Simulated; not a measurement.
Starting geometry of a relaxation of a model of amorphous Si26O52 on 4H silicon carbide (0001), as a machine-learned potential (CHGNet) left it. It is a model cell: composition and starting density were chosen by hand.

```
C30O26Si43
1.0
    9.28226     0.00000     0.00000
    0.00000    10.71824     0.00000
    0.00000     0.00000    25.12235
C Si O
60 86 52
Direct
  0.99161   0.16793   0.00862
  0.14471   0.42933   0.00635
  0.99646   0.65868   0.00959
  0.16456   0.92184   0.01115
  0.32577   0.16543   0.00506
  0.49093   0.42825   0.01296
  0.33807   0.66672   0.00957
  0.49253   0.93165   0.01107
  0.66443   0.17224   0.00801
  0.83145   0.41921   0.01654
  0.65161   0.66529   0.01020
  0.82785   0.92225   0.00652
  0.99640   0.00271   0.11132
  0.16270   0.25360   0.10742
  0.99781   0.50266   0.11975
  0.16475   0.75235   0.10860
  0.32947   0.00551   0.11529
  0.49637   0.25252   0.10815
  0.32593   0.50229   0.11294
  0.49584   0.75528   0.11264
  0.66430   0.00349   0.11149
  0.83017   0.25115   0.11359
  0.66317   0.50256   0.11534
  0.82937   0.75197   0.10745
  0.16562   0.08409   0.21298
  0.99875   0.33079   0.21457
  0.16600   0.58443   0.21452
  0.99899   0.83370   0.21044
  0.49930   0.08379   0.21341
  0.33205   0.33200   0.21182
  0.49750   0.58424   0.21297
  0.33168   0.83494   0.21303
  0.83181   0.08292   0.21375
  0.66466   0.33202   0.21376
  0.83089   0.58433   0.21431
  0.66620   0.83504   0.21190
  0.00332   0.99827   0.31340
  0.16926   0.24527   0.31490
  0.00042   0.49546   0.31415
  0.16834   0.75065   0.31308
  0.33564   0.99810   0.31569
  0.50172   0.24642   0.31526
  0.33362   0.49525   0.31358
  0.50242   0.75043   0.31303
  0.66667   0.99936   0.31557
  0.83309   0.24645   0.31628
  0.66659   0.49687   0.31376
  0.83610   0.74931   0.31225
  0.00481   0.16350   0.41677
  0.16677   0.40544   0.41581
  0.00750   0.66047   0.41172
  0.17399   0.91139   0.41791
  0.33640   0.16097   0.41807
  0.50155   0.41394   0.41629
  0.33546   0.66138   0.41116
  0.50359   0.91336   0.41995
  0.67418   0.16287   0.42170
  0.83418   0.41603   0.41681
  0.67352   0.66421   0.41239
  0.83821   0.91176   0.41299
  0.99393   0.00176   0.03740
  0.16091   0.25901   0.03039
  0.99249   0.50250   0.04836
  0.16619   0.74622   0.03203
  0.32711   0.00742   0.04309
  0.49005   0.25882   0.03138
  0.31214   0.50013   0.03809
  0.49419   0.76209   0.03827
  0.66439   0.00652   0.03742
  0.82879   0.25063   0.03963
  0.66269   0.50162   0.04188
  0.82574   0.74630   0.03074
  0.16160   0.09012   0.13742
  0.99979   0.33216   0.13923
  0.16545   0.58976   0.13932
  0.99705   0.83310   0.13437
  0.49858   0.08919   0.13769
  0.32969   0.33385   0.13555
  0.49366   0.58669   0.13739
  0.32760   0.83586   0.13764
  0.83063   0.08458   0.13856
  0.66064   0.33368   0.13807
  0.82856   0.58938   0.13941
  0.66609   0.83515   0.13614
  0.00023   0.99933   0.23758
  0.16697   0.24917   0.23910
  0.99853   0.49872   0.23891
  0.16498   0.75178   0.23759
  0.33269   0.00074   0.23945
  0.49816   0.24934   0.23917
  0.33226   0.49826   0.23791
  0.49954   0.75153   0.23730
  0.66493   0.00022   0.23935
  0.83129   0.24873   0.24016
  0.66403   0.49934   0.23820
  0.83315   0.75172   0.23685
  0.00239   0.16361   0.33957
  0.16698   0.41085   0.33941
  0.00331   0.66373   0.33633
  0.16949   0.91495   0.33990
  0.33548   0.16353   0.34082
  0.50075   0.41329   0.33841
  0.33532   0.66441   0.33596
  0.50137   0.91469   0.34142
  0.66759   0.16442   0.34220
  0.83295   0.41428   0.33942
  0.66915   0.66525   0.33601
  0.83603   0.91540   0.33654
  0.00407   0.99493   0.43620
  0.17035   0.23873   0.44439
  0.00408   0.49602   0.43776
  0.17199   0.74254   0.43770
  0.33796   0.99717   0.44415
  0.50315   0.24666   0.43988
  0.33044   0.49476   0.43483
  0.50217   0.74095   0.43586
  0.67529   0.99152   0.43845
  0.84395   0.25320   0.44047
  0.66487   0.50102   0.43744
  0.84608   0.74393   0.43426
  0.58840   0.58659   0.85888
  0.85596   0.27240   0.56844
  0.39695   0.41529   0.79249
  0.94141   0.36106   0.67562
  0.72842   0.78541   0.80865
  0.80222   0.06638   0.80343
  0.74365   0.01845   0.57242
  0.49480   0.58317   0.97547
  0.24632   0.10897   0.55050
  0.82962   0.09255   0.92844
  0.63667   0.47437   0.58317
  0.35767   0.57480   0.61164
  0.57386   0.77505   0.70211
  0.73899   0.80264   0.53781
  0.07488   0.12822   0.74370
  0.32435   0.05225   0.94697
  0.31705   0.17312   0.82980
  0.10294   0.52860   0.75003
  0.53583   0.68502   0.52638
  0.26674   0.72963   0.70467
  0.20913   0.96539   0.64906
  0.02155   0.52678   0.95953
  0.46402   0.10415   0.63119
  0.16938   0.57336   0.52471
  0.91144   0.58244   0.84651
  0.54428   0.19350   0.74915
  0.14644   0.02317   0.59274
  0.17460   0.71877   0.50429
  0.24721   0.44920   0.76347
  0.97631   0.16279   0.95090
  0.33420   0.60783   0.67383
  0.88479   0.72948   0.82895
  0.33191   0.00992   0.51170
  0.43879   0.11383   0.78943
  0.71826   0.93524   0.80810
  0.43269   0.69405   0.58077
  0.16609   0.16798   0.79679
  0.18623   0.95020   0.95583
  0.97126   0.33388   0.61082
  0.86664   0.12089   0.58021
  0.14968   0.67643   0.74744
  0.83799   0.11006   0.86432
  0.48650   0.53676   0.81085
  0.19449   0.55679   0.58828
  0.02422   0.56537   0.89651
  0.35342   0.18456   0.59334
  0.86607   0.74582   0.50126
  0.98266   0.50851   0.79643
  0.86419   0.43986   0.96195
  0.01512   0.24631   0.71006
  0.68333   0.16567   0.95029
  0.46935   0.95682   0.95528
  0.02236   0.50617   0.50465
  0.17899   0.81852   0.66208
  0.40996   0.79403   0.73160
  0.16971   0.21385   0.51243
  0.60614   0.73682   0.85069
  0.35833   0.31942   0.84169
  0.78500   0.87772   0.59396
  0.69424   0.32997   0.58015
  0.70401   0.96139   0.51050
  0.50001   0.55634   0.91225
  0.16659   0.04508   0.70189
  0.03835   0.48449   0.69242
  0.52354   0.16088   0.68657
  0.75063   0.52369   0.85841
  0.70703   0.16929   0.77104
  0.94567   0.04310   0.76806
  0.46898   0.45700   0.60595
  0.82730   0.94420   0.94871
  0.50460   0.34095   0.75213
  0.59831   0.07596   0.59357
  0.31370   0.09996   0.88618
  0.61345   0.52834   0.51891
  0.31337   0.50221   0.50078
  0.87554   0.28009   0.50499
  0.68966   0.73332   0.74940
  0.38545   0.97186   0.64431
```

Computed with PBE, scalar-relativistic without spin-orbit coupling (plane waves to 420 eV, PAW). Sampling: a 2×1×1 Γ-centred mesh; Fermi-Dirac width 0.05 eV; no spin polarisation. The cell may change along c alone.

Cut-offs for bonds: C-C 1.78 Å, C-Si 2.19 Å, C-O 1.70 Å, Si-Si 2.60 Å, Si-O 1.90 Å, O-O 1.58 Å. Two cations that share two anions don't count as bonded, nor two that share one unless they lie closer than C-C 1.63 Å, C-Si 2.00 Å, Si-Si 2.38 Å.

**Question.** What does the relaxation do?

**Answer.** The energy falls by 23 meV/atom in 29 steps, and the largest force component goes from 2.38 to 0.028 eV/Å. Self-consistency was reached. The volume changes by -0.6 %, to 2485.1 Å³ (the energy change holds a step of up to some meV/atom where a fresh plane-wave basis is taken at the new cell). Stress components of up to 1.9 GPa stay. Mean coordination at one set of cut-offs (metal atoms count anions alone where O, N, F or Cl are present; crystal and film together): C 4.00 to 4.00, Si 4.03 to 4.05, O 2.02 to 2.00. A later run seeded with moments kept them and lay lower, so this end isn't the lowest state found.

**Question.** How do the atoms move (Å, apart from the cell's own change and a common shift)?

**Answer.** 
| atom | dx | dy | dz |
|---|---|---|---|
| Si134 | 0.31 | -0.94 | 0.65 |
| Si131 | 0.65 | 0.00 | 0.87 |
| O192 | -0.16 | -0.90 | 0.38 |
| O198 | -0.31 | 0.64 | 0.59 |
| O183 | -0.77 | 0.37 | -0.30 |
| O189 | 0.55 | 0.35 | 0.58 |
| O170 | -0.62 | 0.41 | 0.24 |
| Si135 | -0.51 | 0.27 | -0.07 |
| O187 | -0.36 | 0.27 | 0.32 |
| O166 | 0.46 | -0.08 | -0.19 |
| O160 | -0.41 | -0.14 | 0.25 |
| O155 | -0.29 | 0.23 | 0.33 |
| O188 | -0.45 | 0.19 | -0.07 |
| O197 | 0.00 | 0.48 | 0.00 |
| O164 | 0.32 | -0.35 | 0.08 |
| O191 | -0.35 | 0.04 | -0.28 |
| O168 | -0.21 | 0.35 | -0.19 |
| O154 | -0.30 | 0.04 | -0.31 |
| O185 | 0.42 | 0.08 | -0.09 |
| Si141 | -0.20 | 0.37 | 0.05 |
| Si127 | -0.13 | -0.36 | 0.03 |
| Si126 | -0.28 | 0.21 | 0.13 |
| Si124 | -0.22 | 0.27 | -0.14 |
| O179 | 0.23 | -0.26 | -0.07 |
| O152 | -0.22 | 0.22 | 0.15 |
| O194 | 0.11 | 0.02 | -0.33 |
| Si125 | -0.20 | 0.25 | 0.11 |
| O174 | -0.04 | 0.34 | 0.00 |
| O196 | -0.02 | -0.32 | 0.10 |
| Si138 | -0.15 | 0.26 | -0.14 |
| O157 | -0.29 | 0.04 | -0.15 |
| Si137 | -0.24 | -0.01 | -0.21 |
| O184 | -0.17 | 0.23 | -0.14 |
| O181 | -0.17 | 0.27 | -0.01 |
| O149 | -0.24 | 0.15 | -0.08 |
| Si144 | 0.21 | -0.18 | 0.11 |
| O167 | 0.00 | -0.26 | 0.13 |
| Si123 | -0.24 | 0.03 | -0.17 |
| O178 | -0.22 | -0.01 | -0.19 |
| O177 | -0.26 | 0.04 | -0.11 |
| O151 | -0.04 | 0.28 | -0.05 |
| O156 | 0.01 | -0.17 | -0.23 |
| O147 | 0.15 | 0.22 | -0.10 |
| Si140 | -0.04 | 0.27 | -0.06 |
| Si129 | 0.26 | 0.07 | -0.07 |
| Si132 | 0.25 | 0.00 | 0.11 |
| O176 | 0.25 | 0.08 | -0.08 |
| Si145 | -0.17 | 0.19 | -0.09 |
| O161 | -0.07 | 0.23 | -0.11 |
| Si122 | -0.10 | -0.20 | 0.11 |
| Si121 | -0.17 | 0.03 | -0.18 |
| Si139 | 0.20 | -0.12 | -0.04 |
| O186 | -0.14 | 0.11 | -0.14 |
| O182 | -0.16 | -0.01 | -0.16 |
| O173 | 0.16 | -0.13 | 0.08 |
| O163 | -0.15 | -0.03 | -0.17 |
| O159 | -0.03 | -0.21 | 0.06 |
| O193 | -0.09 | -0.03 | -0.19 |
| Si146 | -0.16 | 0.10 | -0.10 |
| O195 | 0.16 | -0.12 | -0.01 |
| O148 | 0.10 | -0.16 | 0.08 |
| Si109 | 0.04 | -0.03 | 0.19 |
| O175 | -0.01 | 0.20 | -0.02 |
| O165 | -0.11 | 0.07 | -0.14 |
| O162 | 0.03 | 0.18 | 0.03 |
| Si143 | 0.15 | -0.06 | 0.09 |
| Si120 | 0.01 | -0.05 | 0.16 |
| Si128 | -0.01 | -0.07 | -0.15 |
| O180 | 0.09 | 0.13 | 0.04 |
| Si142 | -0.04 | 0.02 | -0.15 |
| Si136 | -0.03 | -0.01 | -0.15 |
| O153 | 0.12 | -0.01 | -0.09 |
| Si117 | 0.03 | -0.01 | 0.14 |
| Si72 | 0.01 | -0.03 | -0.13 |
| C60 | 0.04 | -0.05 | 0.12 |
| Si108 | 0.04 | -0.05 | 0.11 |
| Si112 | 0.05 | -0.06 | 0.10 |
| Si118 | 0.04 | -0.08 | 0.08 |
| Si114 | 0.06 | -0.04 | -0.10 |
| Si64 | 0.04 | -0.03 | -0.11 |
| Si111 | 0.07 | -0.03 | 0.09 |
| C58 | 0.03 | -0.03 | 0.10 |
| Si119 | 0.02 | 0.00 | 0.11 |
| Si66 | 0.03 | -0.06 | -0.09 |
| Si115 | 0.09 | -0.04 | 0.00 |
| C53 | 0.05 | -0.03 | -0.08 |
| O158 | -0.04 | 0.05 | -0.07 |
| C54 | 0.07 | -0.04 | -0.05 |
| Si68 | 0.01 | -0.07 | -0.06 |
| Si110 | 0.08 | 0.01 | -0.05 |
| C11 | -0.02 | -0.07 | -0.06 |
| Si116 | 0.05 | 0.01 | 0.07 |
| C7 | 0.05 | -0.07 | -0.03 |
| C57 | 0.06 | -0.05 | -0.05 |
| Si130 | 0.04 | 0.08 | 0.01 |
| C51 | 0.03 | -0.03 | 0.08 |
| Si99 | 0.04 | -0.03 | 0.07 |
| Si107 | 0.05 | -0.03 | 0.06 |
| Si105 | 0.07 | -0.04 | -0.03 |
| Si113 | 0.05 | -0.04 | -0.05 |
| Si106 | 0.05 | -0.02 | 0.06 |
| C3 | 0.03 | -0.05 | -0.05 |
| O190 | 0.03 | 0.07 | -0.01 |
| Si67 | 0.07 | -0.01 | -0.02 |
| Si62 | 0.01 | -0.06 | -0.05 |
| O171 | 0.04 | 0.06 | 0.02 |
| C45 | 0.06 | -0.05 | 0.00 |
| C55 | 0.06 | -0.03 | 0.03 |
| C52 | 0.03 | -0.05 | 0.03 |
| Si100 | 0.03 | -0.05 | 0.04 |
| O150 | 0.04 | 0.06 | 0.02 |
| O172 | -0.03 | 0.01 | -0.06 |
| Si61 | 0.04 | -0.04 | -0.04 |
| C56 | 0.05 | -0.02 | -0.04 |
| C37 | 0.03 | -0.04 | 0.05 |
| Si69 | -0.02 | -0.04 | -0.05 |
| C48 | 0.05 | -0.03 | 0.04 |
| O169 | 0.01 | 0.04 | -0.05 |
| Si101 | 0.04 | -0.03 | -0.05 |
| Si73 | 0.03 | -0.06 | -0.01 |
| C5 | 0.01 | -0.06 | -0.03 |
| Si96 | 0.04 | -0.03 | 0.03 |
| C50 | 0.06 | -0.01 | -0.02 |
| Si93 | 0.05 | -0.04 | -0.01 |
| Si97 | 0.05 | -0.03 | 0.03 |
| Si103 | 0.04 | -0.03 | 0.04 |
| C36 | 0.04 | -0.04 | 0.01 |
| Si89 | 0.03 | -0.04 | -0.03 |
| C49 | 0.05 | -0.03 | 0.01 |
| Si133 | -0.05 | 0.00 | -0.03 |
| Si90 | 0.05 | -0.03 | -0.01 |
| C47 | 0.06 | -0.02 | 0.01 |
| C40 | 0.03 | -0.05 | 0.02 |
| C44 | 0.04 | -0.04 | 0.01 |
| Si104 | 0.05 | -0.03 | -0.02 |
| Si102 | 0.06 | -0.02 | -0.01 |
| C32 | 0.03 | -0.05 | 0.00 |
| C2 | 0.05 | -0.02 | 0.03 |
| Si80 | 0.04 | -0.04 | -0.02 |
| C8 | -0.02 | -0.05 | -0.02 |
| Si63 | 0.05 | -0.02 | -0.03 |
| C41 | 0.03 | -0.04 | -0.02 |
| Si77 | 0.03 | -0.05 | -0.02 |
| C46 | 0.06 | -0.01 | 0.00 |
| Si79 | 0.04 | -0.03 | -0.01 |
| Si95 | 0.05 | -0.02 | 0.00 |
| Si88 | 0.04 | -0.04 | 0.02 |
| C42 | 0.05 | -0.02 | -0.01 |
| C28 | 0.04 | -0.04 | 0.02 |
| C9 | 0.03 | -0.02 | 0.04 |
| C16 | 0.03 | -0.04 | -0.03 |
| Si83 | 0.03 | -0.04 | -0.03 |
| Si75 | 0.03 | -0.04 | -0.01 |
| C4 | 0.04 | -0.02 | -0.03 |
| C17 | 0.03 | -0.05 | 0.00 |
| Si92 | 0.04 | -0.04 | 0.01 |
| C59 | 0.04 | -0.02 | 0.02 |
| C23 | 0.03 | -0.04 | -0.02 |
| Si85 | 0.03 | -0.04 | 0.02 |
| C30 | 0.04 | -0.03 | 0.02 |
| C31 | 0.04 | -0.03 | 0.01 |
| Si94 | 0.04 | -0.02 | -0.01 |
| C29 | 0.04 | -0.03 | 0.00 |
| C24 | 0.02 | -0.03 | -0.03 |
| C20 | 0.03 | -0.03 | -0.03 |
| C33 | 0.04 | -0.03 | 0.01 |
| Si65 | 0.02 | -0.04 | -0.02 |
| Si71 | 0.00 | -0.02 | -0.04 |
| Si82 | 0.04 | -0.03 | -0.02 |
| C19 | 0.03 | -0.03 | 0.00 |
| C1 | 0.01 | -0.02 | 0.04 |
| C14 | 0.03 | -0.04 | 0.02 |
| Si86 | 0.03 | -0.03 | -0.01 |
| Si70 | 0.02 | 0.03 | -0.03 |
| C38 | 0.03 | -0.02 | -0.03 |
| C13 | 0.03 | -0.04 | 0.00 |
| Si98 | 0.04 | -0.02 | -0.01 |
| Si81 | 0.03 | -0.03 | -0.03 |
| C34 | 0.04 | -0.02 | 0.00 |
| Si78 | 0.03 | -0.03 | 0.00 |
| C43 | 0.04 | -0.02 | 0.00 |
| C35 | 0.04 | -0.02 | -0.01 |
| C26 | 0.04 | -0.01 | 0.00 |
| C18 | 0.03 | -0.03 | -0.01 |
| Si91 | 0.04 | -0.02 | 0.00 |
| C27 | 0.03 | -0.03 | 0.00 |
| C39 | 0.04 | -0.01 | 0.02 |
| Si76 | 0.03 | -0.03 | -0.01 |
| C6 | 0.01 | -0.01 | -0.04 |
| C25 | 0.03 | -0.03 | 0.01 |
| C21 | 0.02 | -0.04 | 0.00 |
| C10 | 0.03 | 0.03 | 0.00 |
| Si87 | 0.04 | -0.02 | 0.00 |
| C15 | 0.02 | -0.03 | -0.02 |
| Si84 | 0.02 | -0.03 | -0.01 |
| C22 | 0.03 | -0.01 | 0.00 |
| Si74 | 0.02 | -0.02 | -0.01 |
| C12 | 0.01 | -0.02 | 0.00 |
